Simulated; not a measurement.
The parent structure is TiNi in the CsCl type structure (space group Pm-3m, No. 221; a = 2.972 Å; not spin-polarised; a cell from a computed database, its experimental status unchecked; relaxed with 0.1 eV smearing). Axes: x, y, z lie along the cube axes.

All numbers come from Kohn–Sham DFT with the PBEsol functional, run with PAW and 420 eV plane waves, no spin-orbit coupling.

A first run, uniaxial strain ε_yy = +2.35 %, gives secant values C11 ≈ 180 GPa and C12 ≈ 160 GPa from its stress, both rounded to the nearest 10 GPa. A second run applies biaxial strain +1.68 %, plane normal [001], relaxed out of plane.

**Question.** What does linear elasticity predict for −ε⊥/ε∥ in the second run, and what does the run give?

**Answer.** Linear elasticity: 2 C12/C11 = 1.78 with the rounded constants. The run gives 1.74. The difference is within what the rounding of C11 and C12 allows, so it says nothing about nonlinear terms.

Stability against distortions was not tested. All final runs are without spin polarisation.
